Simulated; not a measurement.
Base system: Mn$_{2}$B (space group I4/mcm, No. 140; non-magnetic).

```
Mn2B
1.0
   -2.50529     2.50529     2.03123
    2.50529    -2.50529     2.03123
    2.50529     2.50529    -2.03123
Mn B
4 2
Direct
  0.65857   0.15857   0.81714
  0.34143   0.84143   0.18286
  0.84143   0.65857   0.50000
  0.15857   0.34143   0.50000
  0.25000   0.25000   0.00000
  0.75000   0.75000   0.00000
```

Cartesian axes are those of the cell as printed.

Computed with an electronic-structure code, PBEsol, PAW, cutoff 420 eV, without spin-orbit coupling.

The change: the cell is scaled by 0.9873 in all directions, atoms relaxed at fixed cell.

Stress of the strained cell less that of the base (GPa, compression positive):
```
   14.6     0.0     0.0
    0.0    14.6     0.0
    0.0     0.0    14.0
```

Question: Which secant stiffness values (nonlinear terms included at this strain) does this give?

Answer: B = −ΔP/(ΔV/V₀) with ΔV/V₀ = -0.0376: B (at held cell shape, above the free-shape value) ≈ 382 GPa.

As a check, the harmonic strain energy −½ V₀ Δσ:ε is 15 meV/atom; the computed energy rise is 14 meV/atom.

No phonon test of stability was made. Seeded moments were not kept for the base. The final runs are not spin-polarised.
